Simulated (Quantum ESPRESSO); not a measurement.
A self-consistent single point of Ti₃Si₃Mo₂ (Amm2, 16 atoms in the cell) with Quantum ESPRESSO

Computed with LDA (PW92), PseudoDojo standard norm-conserving (LDA) pseudopotentials (plane waves; Quantum ESPRESSO 7.5).

The input file:

```fortran
&control
   calculation = 'scf'
   prefix = 'run'
   outdir = './tmp'
   pseudo_dir = './'
   tprnfor = .true.
   tstress = .true.
/
&system
   ibrav = 0
   nat = 16
   ntyp = 3
   ecutwfc = 85
   occupations = 'smearing'
   smearing = 'methfessel-paxton'
   degauss = 0.0073499
/
&electrons
   conv_thr = 1.0d-10
   mixing_beta = 0.3
/
ATOMIC_SPECIES
Ti    47.8670  Ti.upf
Si    28.0850  Si.upf
Mo    95.9500  Mo.upf
ATOMIC_POSITIONS crystal
Ti    0.500000000    0.232970000    0.999710000
Ti    0.500000000    0.999710000    0.232970000
Ti    0.250270000    0.334640000    0.668180000
Ti    0.749730000    0.668180000    0.334640000
Ti    0.749730000    0.334640000    0.668180000
Ti    0.250270000    0.668180000    0.334640000
Si    0.000000000    0.614300000    0.614300000
Si    0.000000000    0.388770000    0.001370000
Si    0.000000000    0.001370000    0.388770000
Si    0.500000000    0.396670000    0.396670000
Si    0.500000000    0.603160000    0.999460000
Si    0.500000000    0.999460000    0.603160000
Mo    0.000000000    0.267540000    0.267540000
Mo    0.000000000    0.740610000    0.002430000
Mo    0.000000000    0.002430000    0.740610000
Mo    0.500000000    0.747330000    0.747330000
K_POINTS automatic
4 3 3  0 0 0
CELL_PARAMETERS angstrom
   5.052890000     0.000000000     0.000000000
   0.000000000     6.344480000     3.720855000
   0.000000000    -6.344480000     3.720855000
```

Output (repeated stretches shortened):

```
     Message from routine setup:
     using ibrav=0 with symmetry is DISCOURAGED, use correct ibrav instead
     G-vector sticks info
     --------------------
     sticks:   dense  smooth     PW     G-vecs:    dense   smooth      PW
     Sum        3593    3593    983               170511   170511   24525

     bravais-lattice index     =            0
     lattice parameter (alat)  =       9.5486  a.u.
     unit-cell volume          =    1609.9234 (a.u.)^3
     number of atoms/cell      =           16
     number of atomic types    =            3
     number of electrons       =       152.00
     number of Kohn-Sham states=           91
     kinetic-energy cutoff     =      85.0000  Ry
     charge density cutoff     =     340.0000  Ry
     scf convergence threshold =      1.0E-10
     mixing beta               =       0.3000
     number of iterations used =            8  plain     mixing
     Exchange-correlation= SLA  PW   NOGX NOGC
                           (   1   4   0   0   0   0   0)

     crystal axes: (cart. coord. in units of alat)
               a(1) = (   1.000000   0.000000   0.000000 )
               a(2) = (   0.000000   1.255614   0.736382 )
               a(3) = (   0.000000  -1.255614   0.736382 )

     reciprocal axes: (cart. coord. in units 2 pi/alat)
               b(1) = (  1.000000  0.000000 -0.000000 )
               b(2) = ( -0.000000  0.398212  0.678996 )
               b(3) = (  0.000000 -0.398212  0.678996 )

     ./Ti.upf
     Pseudo is Norm-conserving + core correction, Zval = 12.0
     Using radial grid of 1568 points,  6 beta functions with:

     ./Si.upf
     Pseudo is Norm-conserving + core correction, Zval =  4.0
     Using radial grid of 1510 points,  6 beta functions with:

     ./Mo.upf
     Pseudo is Norm-conserving + core correction, Zval = 14.0
     Using radial grid of 1602 points,  6 beta functions with:

     atomic species   valence    mass     pseudopotential
   [... lines left out ...]

     number of k points=    12  Methfessel-Paxton smearing, width (Ry)=  0.0073
                       cart. coord. in units 2pi/alat
        k(    1) = (   0.0000000   0.0000000   0.0000000), wk =   0.0555556
        k(    2) = (   0.0000000  -0.1327372   0.2263319), wk =   0.2222222
        k(    3) = (   0.0000000   0.0000000   0.4526639), wk =   0.1111111
        k(    4) = (   0.0000000   0.2654743  -0.0000000), wk =   0.1111111
        k(    5) = (   0.2500000   0.0000000   0.0000000), wk =   0.1111111
        k(    6) = (   0.2500000  -0.1327372   0.2263319), wk =   0.4444444
        k(    7) = (   0.2500000   0.0000000   0.4526639), wk =   0.2222222
        k(    8) = (   0.2500000   0.2654743  -0.0000000), wk =   0.2222222
        k(    9) = (  -0.5000000   0.0000000   0.0000000), wk =   0.0555556
        k(   10) = (  -0.5000000  -0.1327372   0.2263319), wk =   0.2222222
        k(   11) = (  -0.5000000   0.0000000   0.4526639), wk =   0.1111111
        k(   12) = (  -0.5000000   0.2654743  -0.0000000), wk =   0.1111111

     Dense  grid:   170511 G-vectors     FFT dimensions: (  60,  81,  81)

     Initial potential from superposition of free atoms

     starting charge     151.9842, renormalised to     152.0000
     Self-consistent Calculation

     iteration #  1     ecut=    85.00 Ry     beta= 0.30
     Davidson diagonalization with overlap
     ethr =  1.00E-02,  avg # of iterations =  2.2

     total energy              =   -1323.52764104 Ry
     estimated scf accuracy    <       9.17365487 Ry

     iteration #  2     ecut=    85.00 Ry     beta= 0.30
     Davidson diagonalization with overlap
     ethr =  6.04E-03,  avg # of iterations =  6.3

     total energy              =   -1325.18271510 Ry
     estimated scf accuracy    <      31.59410915 Ry

     iteration #  3     ecut=    85.00 Ry     beta= 0.30
     Davidson diagonalization with overlap
     ethr =  6.04E-03,  avg # of iterations =  2.1

     total energy              =   -1326.93857700 Ry
     estimated scf accuracy    <       2.65802099 Ry

   [... 18 blocks of this kind left out ...]

     iteration # 22     ecut=    85.00 Ry     beta= 0.30
     Davidson diagonalization with overlap
     ethr =  5.08E-12,  avg # of iterations =  1.6

     total energy              =   -1327.03030330 Ry
     estimated scf accuracy    <          9.4E-10 Ry

     iteration # 23     ecut=    85.00 Ry     beta= 0.30
     Davidson diagonalization with overlap
     ethr =  6.19E-13,  avg # of iterations =  5.8
     End of self-consistent calculation

          k = 0.0000 0.0000 0.0000 ( 21319 PWs)   bands (ev):

   -45.9110 -45.8921 -45.8835 -45.7849 -41.5583 -41.5410 -41.0833 -41.0832
   -40.8837 -40.8833 -20.1666 -20.1386 -20.1096 -20.0612 -20.0413 -20.0386
   -20.0104 -19.9617 -19.9577 -19.9463 -19.9125 -19.8995 -18.2279 -18.1827
   -18.1564 -18.1544 -18.1480 -18.1161 -18.1154 -18.0258 -17.7521 -17.7510
   -17.7280 -17.7248 -17.5966 -17.5929 -17.5709 -17.5664 -16.9498 -16.9497
     4.1758   6.0489   6.0580   7.1722   7.3333   7.5685   9.3910   9.8856
    10.7115  10.7221  10.8193  10.9100  10.9632  10.9805  11.0426  11.5514
    11.7179  12.1849  12.1873  12.4396  12.5389  12.6473  12.6742  12.8194
    12.9715  13.0646  13.0822  13.1868  13.4608  13.5355  13.5530  14.1151
    14.1179  14.5524  14.5725  14.5989  14.8051  14.8987  14.9700  15.1113
    15.3876  15.9993  16.0949  16.1895  16.2024  16.3396  16.6113  16.7066
    16.7269  16.8727  17.1264

          k = 0.0000-0.1327 0.2263 ( 21266 PWs)   bands (ev):

   -45.9109 -45.8921 -45.8835 -45.7849 -41.5582 -41.5411 -41.0833 -41.0832
   -40.8837 -40.8834 -20.1675 -20.1402 -20.1087 -20.0598 -20.0409 -20.0397
   -20.0093 -19.9630 -19.9577 -19.9462 -19.9120 -19.8987 -18.2241 -18.1839
   -18.1637 -18.1569 -18.1469 -18.1153 -18.1029 -18.0304 -17.7547 -17.7515
   -17.7276 -17.7247 -17.5960 -17.5939 -17.5702 -17.5673 -16.9498 -16.9498
     4.5450   5.5219   5.9009   7.0276   7.3384   7.7775   9.5588  10.0034
    10.4734  10.5484  10.5767  11.0021  11.0426  11.3507  11.5155  11.6767
    11.8198  11.9701  12.4060  12.4574  12.5787  12.6201  12.7058  12.7327
    12.8692  13.0521  13.1427  13.1834  13.2406  13.5611  13.7649  13.9925
    14.1280  14.1670  14.5010  14.6070  14.6751  14.9172  15.1147  15.1417
    15.4421  15.8088  16.0466  16.1690  16.2737  16.3084  16.4244  16.6620
    16.8484  16.9509  17.0919

   [... 10 blocks of this kind left out ...]

     the Fermi energy is    14.6366 ev

!    total energy              =   -1327.03030330 Ry
     estimated scf accuracy    <          9.8E-11 Ry
     smearing contrib. (-TS)   =      -0.00068594 Ry
   [... lines left out ...]
     atom    4 type  1   force =     0.00165066   -0.00132865    0.00053417
     atom    5 type  1   force =     0.00165066    0.00132865    0.00053417
     atom    6 type  1   force =    -0.00165066   -0.00132865    0.00053417
     atom    7 type  2   force =     0.00000000   -0.00000000    0.00356440
     atom    8 type  2   force =     0.00000000   -0.00149961   -0.00138352
     atom    9 type  2   force =     0.00000000    0.00149961   -0.00138352
     atom   10 type  2   force =     0.00000000    0.00000000   -0.00146768
     atom   11 type  2   force =     0.00000000    0.00346940    0.00100445
     atom   12 type  2   force =     0.00000000   -0.00346940    0.00100445
     atom   13 type  3   force =     0.00000000    0.00000000    0.00612379
     atom   14 type  3   force =     0.00000000   -0.00429054   -0.00369217
     atom   15 type  3   force =     0.00000000    0.00429054   -0.00369217
     atom   16 type  3   force =     0.00000000    0.00000000   -0.00371771

     Total force =     0.013600     Total SCF correction =     0.000016

          total   stress  (Ry/bohr**3)                   (kbar)     P=      -92.45
  -0.00064470   0.00000000   0.00000000          -94.84        0.00        0.00
   0.00000000  -0.00062078   0.00000000            0.00      -91.32        0.00
   0.00000000   0.00000000  -0.00061996            0.00        0.00      -91.20

   JOB DONE.
```

The run converged in 23 iterations.

The starting cell comes from a database of computed structures (which also holds hypothetical and non-ambient phases and stackings), without a prior relaxation at this level. Spin polarisation is off. With a pressure of about -9 GPa the cell is away from its equilibrium volume at this level.

Cost on one core of a shared machine: roughly 20 min.
